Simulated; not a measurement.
A periodic model of molten Ti20O38: The frame is taken from the liquid, at a set temperature of 2600 K (mean kinetic temperature of the stretch 2710 K), run with the CHGNet potential and a short-range wall. O atoms were pushed apart under 1.9 Å during the dynamics, to hinder bonds among them. The volume is set by the preparation, not predicted. It is a model cell: composition and starting density were chosen by hand, and all elements were melted together. Formal charges leave 4 electrons over. Levels lie close to the Fermi energy in this frame, and no moments were tried. The stretch lasted under a few ps.

```xyz
58
Lattice="9.2832 0.0000 0.0000 0.0000 9.2832 0.0000 0.0000 0.0000 9.2832" Properties=species:S:1:pos:R:3 pbc="T T T"
Ti     3.3099     5.8264     5.1720
Ti     6.4307     3.0565     8.0422
Ti     2.8038     6.9276     8.5898
Ti     8.0068     5.3828     8.0812
Ti     3.5990     1.9528     5.3058
Ti     2.7160     3.1184     8.2780
Ti     8.6372     8.5824     3.0420
Ti     4.1920     5.2379     0.6021
Ti     1.4825     0.4643     0.6678
Ti     2.8238     3.7901     2.7789
Ti     0.2161     4.3693     4.9628
Ti     6.9394     2.9129     5.2820
Ti     5.7558     7.4187     7.3552
Ti     0.7974     1.0035     4.6026
Ti     5.1739     8.7375     4.1691
Ti     8.3711     7.4114     5.8911
Ti     6.9124     3.2474     1.4791
Ti     7.7315     8.0947     0.3958
Ti     5.1541     0.3284     1.1044
Ti     0.6389     5.8978     1.7277
O      5.6189     2.1716     0.3991
O      7.4905     3.6663     9.0141
O      6.8935     7.9135     2.0938
O      2.5558     3.7152     6.0411
O      6.3666     0.0990     9.0631
O      9.0923     8.5853     1.2328
O      2.8516     1.7130     3.6043
O      3.7859     7.2585     6.9621
O      7.0073     1.9469     6.8083
O      5.3754     0.7330     2.9460
O      5.4215     4.5375     1.4298
O      2.6986     5.2374     8.2763
O      3.3837     0.5879     0.5710
O      6.1338     7.4155     5.7084
O      9.0750     2.5189     4.3797
O      7.4898     4.7987     5.4208
O      4.3690     0.3663     5.5810
O      2.5976     6.1280     1.3737
O      0.6121     1.9671     9.2298
O      4.5927     6.9859     0.1192
O      1.7400     8.3065     8.6724
O      0.7020     7.5030     6.2544
O      5.2666     2.6178     4.8499
O      1.7865     1.4198     5.9130
O      8.9853     6.8117     2.7991
O      3.8962     4.5421     4.0287
O      0.0123     4.8782     6.8968
O      4.4840     7.3878     3.3216
O      8.5857     5.9506     0.2554
O      2.9310     3.4098     1.1255
O      1.0652     9.0318     3.2105
O      8.1563     7.7588     7.7519
O      6.1407     5.4825     7.8180
O      4.4044     2.9713     7.6218
O      1.0769     4.1002     3.2592
O      7.7167     4.0069     2.6888
O      7.8570     8.9296     4.6050
O      1.5409     5.6673     4.7895
```

Calculation: PBE, scalar-relativistic without spin-orbit coupling (plane waves to 420 eV, PAW). Sampling: the zone centre alone; Fermi-Dirac width 0.1 eV; no spin polarisation. One k-point is coarse where levels lie close to the Fermi energy, as here: forces can move by some tenths of an eV/Å on a denser mesh.

Question: What static pressure (without the ions' kinetic part) does the frame have on this sampling and cutoff?

Answer: 2.57 GPa

Question: Predict the force on each atom.

Answer: 
```json
[
 {"atom": "Ti1", "Fx": "-2.15", "Fy": "-1.44", "Fz": "0.12"},
 {"atom": "Ti2", "Fx": "-11.10", "Fy": "-4.30", "Fz": "-5.09"},
 {"atom": "Ti3", "Fx": "1.77", "Fy": "2.87", "Fz": "-1.09"},
 {"atom": "Ti4", "Fx": "-0.20", "Fy": "-0.81", "Fz": "-5.20"},
 {"atom": "Ti5", "Fx": "-1.61", "Fy": "1.36", "Fz": "-0.62"},
 {"atom": "Ti6", "Fx": "0.84", "Fy": "2.00", "Fz": "-1.56"},
 {"atom": "Ti7", "Fx": "-2.48", "Fy": "-2.42", "Fz": "-0.81"},
 {"atom": "Ti8", "Fx": "-2.69", "Fy": "0.90", "Fz": "-1.15"},
 {"atom": "Ti9", "Fx": "-0.05", "Fy": "0.76", "Fz": "-2.07"},
 {"atom": "Ti10", "Fx": "-1.73", "Fy": "-1.93", "Fz": "3.13"},
 {"atom": "Ti11", "Fx": "0.04", "Fy": "0.03", "Fz": "1.61"},
 {"atom": "Ti12", "Fx": "1.23", "Fy": "1.55", "Fz": "-2.24"},
 {"atom": "Ti13", "Fx": "-2.46", "Fy": "-1.43", "Fz": "1.76"},
 {"atom": "Ti14", "Fx": "1.32", "Fy": "1.48", "Fz": "0.59"},
 {"atom": "Ti15", "Fx": "0.82", "Fy": "-2.06", "Fz": "0.33"},
 {"atom": "Ti16", "Fx": "0.91", "Fy": "-0.12", "Fz": "0.23"},
 {"atom": "Ti17", "Fx": "-2.24", "Fy": "0.55", "Fz": "0.00"},
 {"atom": "Ti18", "Fx": "-4.39", "Fy": "-1.77", "Fz": "-1.21"},
 {"atom": "Ti19", "Fx": "-1.08", "Fy": "1.34", "Fz": "0.07"},
 {"atom": "Ti20", "Fx": "1.51", "Fy": "-2.42", "Fz": "-0.48"},
 {"atom": "O21", "Fx": "0.65", "Fy": "-0.48", "Fz": "1.35"},
 {"atom": "O22", "Fx": "8.42", "Fy": "3.78", "Fz": "5.76"},
 {"atom": "O23", "Fx": "0.25", "Fy": "1.27", "Fz": "-1.91"},
 {"atom": "O24", "Fx": "0.24", "Fy": "-0.08", "Fz": "0.70"},
 {"atom": "O25", "Fx": "1.34", "Fy": "-2.96", "Fz": "-0.81"},
 {"atom": "O26", "Fx": "4.25", "Fy": "3.44", "Fz": "-2.14"},
 {"atom": "O27", "Fx": "-0.80", "Fy": "2.00", "Fz": "0.38"},
 {"atom": "O28", "Fx": "1.23", "Fy": "-0.83", "Fz": "-0.82"},
 {"atom": "O29", "Fx": "1.30", "Fy": "-0.54", "Fz": "-0.64"},
 {"atom": "O30", "Fx": "0.66", "Fy": "0.63", "Fz": "-1.91"},
 {"atom": "O31", "Fx": "3.34", "Fy": "-1.61", "Fz": "2.10"},
 {"atom": "O32", "Fx": "-0.13", "Fy": "-4.47", "Fz": "-0.03"},
 {"atom": "O33", "Fx": "-0.25", "Fy": "0.11", "Fz": "0.68"},
 {"atom": "O34", "Fx": "0.39", "Fy": "0.39", "Fz": "-1.18"},
 {"atom": "O35", "Fx": "-1.67", "Fy": "-0.67", "Fz": "1.69"},
 {"atom": "O36", "Fx": "0.27", "Fy": "-1.82", "Fz": "-0.97"},
 {"atom": "O37", "Fx": "-0.14", "Fy": "-1.26", "Fz": "0.29"},
 {"atom": "O38", "Fx": "-1.97", "Fy": "-0.35", "Fz": "0.78"},
 {"atom": "O39", "Fx": "3.02", "Fy": "-2.54", "Fz": "0.91"},
 {"atom": "O40", "Fx": "0.16", "Fy": "0.95", "Fz": "-0.60"},
 {"atom": "O41", "Fx": "-2.21", "Fy": "2.08", "Fz": "1.44"},
 {"atom": "O42", "Fx": "-0.15", "Fy": "0.87", "Fz": "-1.55"},
 {"atom": "O43", "Fx": "1.47", "Fy": "1.16", "Fz": "-0.20"},
 {"atom": "O44", "Fx": "-0.15", "Fy": "-1.22", "Fz": "1.55"},
 {"atom": "O45", "Fx": "0.05", "Fy": "-1.03", "Fz": "2.56"},
 {"atom": "O46", "Fx": "0.67", "Fy": "1.80", "Fz": "0.21"},
 {"atom": "O47", "Fx": "0.50", "Fy": "-0.02", "Fz": "0.70"},
 {"atom": "O48", "Fx": "-0.98", "Fy": "0.59", "Fz": "1.99"},
 {"atom": "O49", "Fx": "2.59", "Fy": "2.03", "Fz": "5.58"},
 {"atom": "O50", "Fx": "0.48", "Fy": "0.01", "Fz": "-4.27"},
 {"atom": "O51", "Fx": "1.23", "Fy": "1.22", "Fz": "0.06"},
 {"atom": "O52", "Fx": "-2.99", "Fy": "-1.22", "Fz": "0.30"},
 {"atom": "O53", "Fx": "-0.44", "Fy": "0.73", "Fz": "-0.08"},
 {"atom": "O54", "Fx": "-1.29", "Fy": "-0.13", "Fz": "1.10"},
 {"atom": "O55", "Fx": "0.73", "Fy": "0.66", "Fz": "-3.50"},
 {"atom": "O56", "Fx": "0.94", "Fy": "0.20", "Fz": "1.48"},
 {"atom": "O57", "Fx": "0.63", "Fy": "0.79", "Fz": "1.86"},
 {"atom": "O58", "Fx": "2.09", "Fy": "2.37", "Fz": "0.85"}
]
```
(forces in eV/Å)
